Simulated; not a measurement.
Worked example: self-consistent single point of HfMg6Sn (Amm2, 8 atoms in the cell) in the unnamed code.

Method: PBEsol with spin-orbit coupling, PAW files made with PBE (plane waves; the unnamed code).

```
HfMg6Sn
1.0
    4.98242     0.00000     0.00000
    0.00000     3.25551     5.52429
    0.00000    -3.25551     5.52429
Mg Hf Sn
6 1 1
Cartesian
  2.49121  -1.63147   6.44331
  2.49121   1.63147   6.44331
  2.49121   0.00000   3.67896
  0.00000  -1.59683   4.62549
  0.00000   1.59683   4.62549
  0.00000   0.00000   1.83395
  0.00000   0.00000   7.39272
  2.49121   0.00000   9.15110
```

Reference input (self-consistent single point, DFT, PBEsol, plane waves, PAW files made with PBE): kpoints.mp_grid.grid = 4 3 3; hamiltonian.xc = pbesol; hamiltonian.pseudopotentials = {kind: paw} (the program's default PAW files); scf.occupations.method = gaussian; scf.occupations.width = 0.2 eV. This run's input differs from it in these lines:

Unnamed-code input:
```diff
@@ -21,3 +21,6 @@
     paw: { folder: ./paw }
-    kind: paw
+    kind: paw_fr
+magnetization:
+  noncollinear: true
+  spin_orbit: true
 scf:
```

Output, abridged:

```
SCF iter   1: F=—  HF=-33043.384955 eV  |F-HF|=—  |Δ(HF+E_count)|=         —  Δρ=3.71e-2  dr2=1.03e1  dr2_m=0.00e0 (ungated)  ethr=3.10e-3  |M|=0.00e0 ∫|m|=0.00e0 μB  |m|>n=0.0e0 m-floor=0.0e0 τ_xc=0.0e0  β_m=0.30  ⟨swp⟩=11.2  Hψ=8034  notcnv=0
all-band conjugate gradients solve this SCF's bands
preconditioner: auto → Kerker (q_TF=auto, 2.476 Å⁻¹)
spin=Noncollinear: Kerker preconditioning applied to the charge; magnetization (m_x, m_y, m_z) channels mix plain (no charge-response kernel on spin).
   [... lines left out ...]
SCF iter   9: F=—  HF=-33041.520608 eV  |F-HF|=—  |Δ(HF+E_count)|=   2.04e-5  Δρ=1.90e-5  dr2=9.58e-7  dr2_m=0.00e0 (ungated)  ethr=6.69e-9  |M|=0.00e0 ∫|m|=0.00e0 μB  |m|>n=0.0e0 m-floor=0.0e0 τ_xc=0.0e0  β_m=0.97  ⟨swp⟩=3.0  Hψ=2586  notcnv=0  defer=104
SCF iter  10: F=-33041.520607 eV  HF=-33041.520608 eV  |F-HF|=5.07e-8  |Δ(HF+E_count)|=   4.42e-7  Δρ=5.78e-6  dr2=6.72e-8  dr2_m=0.00e0 (ungated)  ethr=1.00e-10  |M|=0.00e0 ∫|m|=0.00e0 μB  |m|>n=0.0e0 m-floor=0.0e0 τ_xc=0.0e0  ⟨swp⟩=10.8  Hψ=7735  notcnv=0
SCF 1 converged in 10 iterations: F = -33041.520607 eV  dr2 = 6.72e-8
Magnetization: |M| = 0.0000 μB,  M = (+0.0000, +0.0000, +0.0000) μB
Absolute magnetization: 0.0000 μB (∫|m|)
  site 0: m = (+0.0000, +0.0000, +0.0000) μB, |m| = 0.0000 μB  (R = 1.27 Å)
  site 1: m = (+0.0000, +0.0000, +0.0000) μB, |m| = 0.0000 μB  (R = 1.27 Å)
  site 2: m = (+0.0000, +0.0000, +0.0000) μB, |m| = 0.0000 μB  (R = 1.28 Å)
  site 3: m = (+0.0000, +0.0000, +0.0000) μB, |m| = 0.0000 μB  (R = 1.27 Å)
  site 4: m = (+0.0000, +0.0000, +0.0000) μB, |m| = 0.0000 μB  (R = 1.27 Å)
  site 5: m = (+0.0000, +0.0000, +0.0000) μB, |m| = 0.0000 μB  (R = 1.28 Å)
  site 6: m = (+0.0000, +0.0000, +0.0000) μB, |m| = 0.0000 μB  (R = 1.26 Å)
  site 7: m = (+0.0000, +0.0000, +0.0000) μB, |m| = 0.0000 μB  (R = 1.26 Å)
Free energy (F): -33041.520607 eV
   [... lines left out ...]
Fermi energy:    8.173654 eV
   [... lines left out ...]
  atom   8  Sn     0.00000000     0.00000000    -0.07144667
--- Stress (GPa, compression-positive) ---
       -1.018488       0.000000       0.000000
        0.000000      -1.181616       0.000000
        0.000000       0.000000      -1.423762
  P = ⅓ Tr σ = -1.2080 GPa (-12.080 kbar)
  The stress holds the Pulay correction. Without it, at fixed plane waves, as pw.x and ABINIT print it: P = -1.2214 GPa
```

The run converged in 10 iterations. Against the reference run the pressure moves little (-1.18 to -1.21 GPa) and the largest force moves little (0.123 to 0.122 eV/Å).

The starting cell comes from a database of computed structures (which also holds hypothetical and non-ambient phases and stackings), without a prior relaxation at this level. The unnamed code's pressure includes its estimate of the finite-basis (Pulay) stress.

Cost on one core of a shared machine: roughly 40 s.
